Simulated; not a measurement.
```xyz
9
Lattice="3.7067 0.0000 0.0000 -1.8534 3.2101 0.0000 0.0000 0.0000 32.0600" Properties=species:S:1:pos:R:3 pbc="T T T"
Se     1.8534     1.0700     9.4065
Pt     0.0000     0.0000    10.7363
Se     0.0000     2.1401    12.0484
Se     1.8534     1.0700    14.7069
Pt     0.0000     2.1401    16.0314
Se     0.0000     0.0000    17.3465
Se     1.8534     1.0700    20.0087
Pt     0.0000     0.0000    21.3284
Se     0.0000     2.1401    22.6569
```

Values marked by level come from PBE+D3(BJ) (plane waves to 420 eV, PAW); PBE+D3(BJ) with spin-orbit coupling (plane waves to 420 eV, PAW). Geometries and values that name no level are of the first. Values not marked SOC have no spin–orbit coupling; PBE gaps are too small against experiment. Its k-point mesh 9×9×1, Fermi–Dirac width 0.01 eV. A dipole correction is on.

Name the layers and their stacking, and give its gap.

3 layers of PtSe2, started at antiparallel, shifted by (1/3,2/3) (PtSe2 octahedral (1T); facing atoms over hollows or bridges).
- step of the vacuum level across the stack (top less bottom): -0.21 eV
- PBE gap over the mesh and listed points off it: 0.35 eV, indirect (lowest direct gap 0.85 eV)
- valence and conduction edges under the vacuum level of the lower face: 4.95 and 4.60 eV
- PBE+SOC gap at the same geometry: 0.31 eV
